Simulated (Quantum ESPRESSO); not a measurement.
Output of a Quantum ESPRESSO run (abridged):

```
     Message from routine setup:
     using ibrav=0 with symmetry is DISCOURAGED, use correct ibrav instead
     G-vector sticks info
     --------------------
     sticks:   dense  smooth     PW     G-vecs:    dense   smooth      PW
     Sum         949     481    145                25597     9133    1623

     bravais-lattice index     =            0
     lattice parameter (alat)  =       5.4786  a.u.
     unit-cell volume          =     189.7843 (a.u.)^3
     number of atoms/cell      =            2
     number of atomic types    =            2
     number of electrons       =        36.00
     number of Kohn-Sham states=           22
     kinetic-energy cutoff     =      50.0000  Ry
     charge density cutoff     =     400.0000  Ry
     scf convergence threshold =      1.0E-10
     mixing beta               =       0.7000
     number of iterations used =            8  plain     mixing
     Exchange-correlation= SLA  PW   PSX  PSC
                           (   1   4  10   8   0   0   0)

     crystal axes: (cart. coord. in units of alat)
               a(1) = (   1.000000   0.000000   0.000000 )
               a(2) = (   0.000000   1.000000   0.000000 )
               a(3) = (   0.000000   0.000000   1.154136 )

     reciprocal axes: (cart. coord. in units 2 pi/alat)
               b(1) = (  1.000000  0.000000  0.000000 )
               b(2) = (  0.000000  1.000000  0.000000 )
               b(3) = (  0.000000  0.000000  0.866449 )

     ./zn_pbesol_v1.uspp.F.UPF
     Pseudo is Ultrasoft, Zval = 20.0
     Using radial grid of  943 points,  6 beta functions with:
     Q(r) pseudized with  8 coefficients,  rinner =    1.100   1.100   1.100
                                                       1.100   1.100

     ./pd_pbesol_v1.4.uspp.F.UPF
     Pseudo is Ultrasoft + core correction, Zval = 16.0
     Using radial grid of  887 points,  6 beta functions with:
     Q(r) pseudized with  8 coefficients,  rinner =    1.130   1.130   1.130
                                                       1.130   1.130

     atomic species   valence    mass     pseudopotential
     Zn               20.00    65.38000     Zn( 1.00)
     Pd               16.00   106.42000     Pd( 1.00)

     16 Sym. Ops., with inversion, found

   Cartesian axes

     site n.     atom                  positions (alat units)
         1        Zn     tau(   1) = (   0.5000000   0.5000000   0.5770681  )
         2        Pd     tau(   2) = (   0.0000000   0.0000000   0.0000000  )

     number of k points=    75  Methfessel-Paxton smearing, width (Ry)=  0.0200
                       cart. coord. in units 2pi/alat
        k(    1) = (   0.0000000   0.0000000   0.0000000), wk =   0.0030864
        k(    2) = (   0.0000000   0.0000000   0.1083061), wk =   0.0061728
        k(    3) = (   0.0000000   0.0000000   0.2166122), wk =   0.0061728
   [... 72 lines left out ...]

     Dense  grid:    25597 G-vectors     FFT dimensions: (  36,  36,  45)

     Smooth grid:     9133 G-vectors     FFT dimensions: (  25,  25,  30)

     Initial potential from superposition of free atoms

     starting charge      35.4999, renormalised to      36.0000

     negative rho (up, down):  7.228E-02 0.000E+00

     Self-consistent Calculation

     iteration #  1     ecut=    50.00 Ry     beta= 0.70
     Davidson diagonalization with overlap
     ethr =  1.00E-02,  avg # of iterations =  3.1

     negative rho (up, down):  7.282E-02 0.000E+00

     total energy              =    -659.23477813 Ry
     estimated scf accuracy    <       1.38543277 Ry

     iteration #  2     ecut=    50.00 Ry     beta= 0.70
     Davidson diagonalization with overlap
     ethr =  3.85E-03,  avg # of iterations =  2.3

     negative rho (up, down):  7.401E-02 0.000E+00

     total energy              =    -659.64591539 Ry
     estimated scf accuracy    <       1.91550410 Ry

     iteration #  3     ecut=    50.00 Ry     beta= 0.70
     Davidson diagonalization with overlap
     ethr =  3.85E-03,  avg # of iterations =  2.0

     negative rho (up, down):  7.408E-02 0.000E+00

     total energy              =    -659.96009365 Ry
     estimated scf accuracy    <       0.03114516 Ry

   [... 6 blocks of this kind left out ...]

     iteration # 10     ecut=    50.00 Ry     beta= 0.70
     Davidson diagonalization with overlap
     ethr =  2.27E-11,  avg # of iterations =  2.1

     negative rho (up, down):  7.468E-02 0.000E+00

     total energy              =    -659.96838319 Ry
     estimated scf accuracy    <          1.4E-10 Ry

     iteration # 11     ecut=    50.00 Ry     beta= 0.70
     Davidson diagonalization with overlap
     ethr =  3.77E-13,  avg # of iterations =  2.0

     negative rho (up, down):  7.468E-02 0.000E+00

     End of self-consistent calculation

          k = 0.0000 0.0000 0.0000 (  1159 PWs)   bands (ev):

  -108.3633 -62.6861 -62.6861 -62.6702 -33.0928 -33.0219 -33.0219   7.8034
     9.6613   9.6662  10.3611  10.3611  10.5286  13.1839  13.5739  15.3799
    15.3799  15.6951  21.0798  25.4392  25.4392  27.7602

          k = 0.0000 0.0000 0.1083 (  1150 PWs)   bands (ev):

  -108.3633 -62.6860 -62.6860 -62.6702 -33.0965 -33.0217 -33.0217   8.0367
     9.6973   9.7265  10.3693  10.3693  10.5372  13.1475  13.5414  15.2459
    15.2459  15.6834  19.8670  25.8701  25.8701  29.3579

   [... 73 blocks of this kind left out ...]

     the Fermi energy is    17.3622 ev

!    total energy              =    -659.96838319 Ry
     estimated scf accuracy    <          1.1E-11 Ry
     smearing contrib. (-TS)   =      -0.00010373 Ry
     internal energy E=F+TS    =    -659.96827945 Ry

     The total energy is F=E-TS. E is the sum of the following terms:
     one-electron contribution =    -393.79178240 Ry
     hartree contribution      =     219.86315530 Ry
     xc contribution           =     -72.96022675 Ry
     ewald contribution        =    -413.07942561 Ry

     convergence has been achieved in  11 iterations

     negative rho (up, down):  7.468E-02 0.000E+00

     Forces acting on atoms (cartesian axes, Ry/au):

     atom    1 type  1   force =     0.00000000    0.00000000    0.00000000
     atom    2 type  2   force =     0.00000000    0.00000000    0.00000000

     Total force =     0.000000     Total SCF correction =     0.000000

     negative rho (up, down):  7.468E-02 0.000E+00
          total   stress  (Ry/bohr**3)                   (kbar)     P=      -43.80
  -0.00031005   0.00000000   0.00000000          -45.61        0.00        0.00
   0.00000000  -0.00031005   0.00000000            0.00      -45.61        0.00
   0.00000000   0.00000000  -0.00027322            0.00        0.00      -40.19

   JOB DONE.
```

Problem. Write an input that gives this output.

Solution. Other spellings and defaults could give the same log, and not every line can be read from it. The input that was run (DFT, PBEsol, plane waves, GBRV 1.5 ultrasoft (PBESOL) pseudopotentials):

```fortran
&CONTROL
 calculation = 'scf'
 prefix = 'scf'
 outdir = './out'
 pseudo_dir = './'
 tprnfor = .true.
 tstress = .true.
/
&SYSTEM
 ibrav = 0
 celldm(1) = 5.4785768175
 nat = 2
 ntyp = 2
 ecutwfc = 50
 ecutrho = 400
 occupations = 'smearing'
 smearing = 'methfessel-paxton'
 degauss = 0.019992
/
&ELECTRONS
 conv_thr = 1.0d-10
 mixing_beta = 0.7
/
ATOMIC_SPECIES
Zn    65.3800  zn_pbesol_v1.uspp.F.UPF
Pd   106.4200  pd_pbesol_v1.4.uspp.F.UPF
CELL_PARAMETERS {alat}
   1.0000000000     0.0000000000     0.0000000000
   0.0000000000     1.0000000000     0.0000000000
   0.0000000000     0.0000000000     1.1541361605
ATOMIC_POSITIONS {crystal}
Zn    0.5000000000    0.5000000000    0.5000000000
Pd    0.0000000000    0.0000000000    0.0000000000
K_POINTS {automatic}
9 9 8  0 0 0
```

The starting cell comes from a database of published, mostly measured structures (it also holds non-ambient and calculated ones), without a prior relaxation at this level. Spin polarisation is off. With a pressure of about -4 GPa the cell is away from its equilibrium volume at this level.
